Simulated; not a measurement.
**TaS2, pressure series**

The parent structure is TaS2 (space group R3m, No. 160; a = 3.315 Å, c = 34.870 Å (hexagonal axes); a cell from a computed database, its experimental status unchecked; layered, stacked along the Cartesian z axis).

Cell and atoms are relaxed at each pressure.

Calculations: PBE-D3(BJ)/PAW, scalar-relativistic without spin-orbit coupling, earlier PAW set.

```json
[
 {"P (GPa)": "-1.99", "V (Å³/atom)": "19.537"},
 {"P (GPa)": "-1.00", "V (Å³/atom)": "18.886"},
 {"P (GPa)": "0.30", "V (Å³/atom)": "18.328"},
 {"P (GPa)": "0.70", "V (Å³/atom)": "18.186"},
 {"P (GPa)": "1.50", "V (Å³/atom)": "17.933"},
 {"P (GPa)": "3.00", "V (Å³/atom)": "17.531"},
 {"P (GPa)": "5.00", "V (Å³/atom)": "17.086"},
 {"P (GPa)": "7.50", "V (Å³/atom)": "16.624"},
 {"P (GPa)": "10.01", "V (Å³/atom)": "16.234"}
]
```

A third-order Birch–Murnaghan fit to these points gives V₀ = 18.46 Å³/atom, B₀ = 46 GPa and B₀′ = 8.6. At pressure 10 GPa the volume is 87.9 % of V₀.

Load acts through the strain it causes; cell and atoms are relaxed under it. No phonon test of stability was made. No other phases were tried under pressure. All final runs are without spin polarisation. TaS2 has a high density of states at the Fermi level and may be magnetic at this level.
